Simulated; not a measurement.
Response to strain in Te

The parent structure is Te (space group P3_121, No. 152; made of chains).

```
CELL_PARAMETERS angstrom
      4.52111     0.00000     0.00000
     -2.26056     3.91540     0.00000
      0.00000     0.00000     5.95492
ATOMIC_POSITIONS crystal
  Te 0.26812 0.00000 0.33333
  Te 0.00000 0.26812 0.66667
  Te 0.73188 0.73188 0.00000
```

Cartesian axes are those of the cell as printed.

Strains are applied to the cell and any free atomic positions relax; under biaxial strain the out-of-plane vector relaxes too.

The values are results of PBE/PAW, spin-orbit coupling left out, earlier PAW set, not measurements.

Notes on the quantities. electron mass: principal values; pressure: mean of the normal stresses, compression positive.

```json
[
 {"case": "base", "electron mass": "0.046, 0.046, 0.065 mₑ (at H)", "shortest interatomic distance": "288.9 pm", "band gap": "0.23 eV", "pressure": "0.00 GPa"},
 {"case": "biaxial strain +0.61 %, plane normal [001], relaxed out of plane", "electron mass": "0.055, 0.055, 0.069 mₑ (at H)", "shortest interatomic distance": "288.5 pm", "band gap": "0.27 eV", "pressure": "-0.09 GPa"},
 {"case": "biaxial strain +1.64 %, plane normal [001], relaxed out of plane", "electron mass": "0.070, 0.071, 0.074 mₑ (at H)", "shortest interatomic distance": "287.8 pm", "band gap": "0.34 eV", "pressure": "-0.22 GPa"},
 {"case": "biaxial strain +3.38 %, plane normal [001], relaxed out of plane", "electron mass": "0.085, 0.098, 0.098 mₑ (at H)", "shortest interatomic distance": "286.5 pm", "band gap": "0.46 eV", "pressure": "-0.39 GPa"},
 {"case": "biaxial strain +3.71 %, plane normal [001], relaxed out of plane", "electron mass": "0.087, 0.10, 0.10 mₑ (at H)", "shortest interatomic distance": "286.3 pm", "band gap": "0.48 eV", "pressure": "-0.41 GPa"},
 {"case": "isotropic strain −3.81 %", "electron mass": "–", "shortest interatomic distance": "291.7 pm", "band gap": "zero", "pressure": "4.1 GPa"},
 {"case": "isotropic strain +2.50 %", "electron mass": "0.054, 0.054, 0.074 mₑ (at H)", "shortest interatomic distance": "287.6 pm", "band gap": "0.21 eV", "pressure": "-1.30 GPa"},
 {"case": "uniaxial strain ε_zz = +0.72 %", "electron mass": "0.041, 0.041, 0.065 mₑ (at H)", "shortest interatomic distance": "289.0 pm", "band gap": "0.20 eV", "pressure": "-0.24 GPa"}
]
```

A case with no gap was solved on a k-mesh chosen for an insulator, which is coarse for it. With Te present, leaving out spin-orbit coupling can change the band edges. Masses are band curvatures over ±0.01 Å⁻¹ around the edge. Stability against distortions was not tested. No dispersion term is included, though the crystal is made of layers, chains or molecules, so its spacings can come out too wide. The zero or small gap of Te can change with the level of theory.
